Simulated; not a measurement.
**Electron-phonon data for Ag under load (space group P6_3/mmc)**

Given:

```yaml
crystal:
  lattice:
    - [2.70959, 0.00000, 0.00000]
    - [-1.35479, 2.34657, 0.00000]
    - [0.00000, 0.00000, 4.46176]
  atoms:
    - { symbol: Ag, position: [0.33333, 0.66667, 0.25000] }
    - { symbol: Ag, position: [0.66667, 0.33333, 0.75000] }
```

All values below come from PBEsol, DFPT electron-phonon coupling, linearised Boltzmann equation (plane waves, PAW, scalar-relativistic). Condition of this run: hydrostatic pressure 30 GPa (the target of the relaxation). How the cell was made: relaxed with this functional, without spin-orbit coupling, then loaded as said.

| Item | Result |
|---|---|
| resistivity at 300 K | 1.32 (x), 1.32 (y), 1.18 (z) μΩ·cm |
| resistivity at 77 K | 0.185 (x), 0.185 (y), 0.159 (z) μΩ·cm |
| electron mean free path at 300 K (weighted by the current that each state carries) | 62 (x), 62 (y), 69 (z) nm |
| resistivity times mean free path for one path shared by all states (from the Fermi surface's area) | 7.4 (x), 7.4 (y), 7.8 (z) ×10⁻¹⁶ Ω·m² |
| electron-phonon coupling λ | 0.105 |
| transport coupling λ_tr | 0.108 (x), 0.108 (y), 0.099 (z) |
| logarithmic mean phonon energy | 15.2 meV |
| density of states at the Fermi level | 0.26 states/(eV·spin·cell) |
| Drude plasma energy | 9.6 eV |

A metal at this level (no band gap). Only scattering by harmonic phonons is included (no impurities, grain boundaries, electron-electron scattering or thermal expansion). Spin-orbit coupling is left out. Halving the electron mesh (36x36x20) moves the resistivity by up to 3 % at 300 K, the mean free path by up to 8 %, the coupling by up to 3 %. Smearing 0.20 eV; phonons on a 6x6x3 q mesh, which this run doesn't test and which matters most at low temperature.

Ag under load (space group P6_3/mmc) is not the form stable at room temperature and pressure; it is a metastable, high-pressure, high- or low-temperature or hypothetical form.
